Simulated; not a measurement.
Data:

End structure of the (11-23) surface of hcp Cd in its 1x1 cell, outermost plane spacing 0.59 Å in the ideal cut:

```
CELL_PARAMETERS angstrom
      5.25683     0.00000     0.00000
      2.62841     7.30476     0.00000
      0.00000     0.00000    26.50000
ATOMIC_POSITIONS crystal
  Cd 0.04698 0.27185 0.34350
  Cd 0.25010 0.86685 0.33975
  Cd 0.44823 0.46398 0.34389
  Cd 0.65615 0.06316 0.34558
  Cd 0.84698 0.66773 0.36509
  Cd 0.30300 0.06622 0.44415
  Cd 0.32918 0.66096 0.44583
  Cd 0.71675 0.26845 0.45045
  Cd 0.78310 0.77696 0.48612
  Cd 0.13427 0.38829 0.51388
  Cd 0.20062 0.89680 0.54955
  Cd 0.58820 0.50429 0.55417
  Cd 0.61438 0.09903 0.55585
  Cd 0.07040 0.49751 0.63491
  Cd 0.26123 0.10208 0.65442
  Cd 0.46914 0.70127 0.65611
  Cd 0.66728 0.29840 0.66025
  Cd 0.87040 0.89339 0.65650
```

Model: 18-atom slab, 10.1 Å thick at the start (thin: gaps and levels are the slab's own), 8x5x1 mesh, Fermi-Dirac 0.1 eV, dipole correction, all atoms relaxed, which moved some by up to 1.3 Å and rebuilt much of the slab, so work function and surface energy are those of this rebuilt thin slab, not of a bulk-like (11-23) cut; held to the start's symmetry, so lower structures may exist; no spin, no spin-orbit, no U.

Q: What work function of the top face does PBE give?

A: 3.93 eV

Q: What surface energy (mean of both faces) does PBE give?

A: 0.36 J/m²
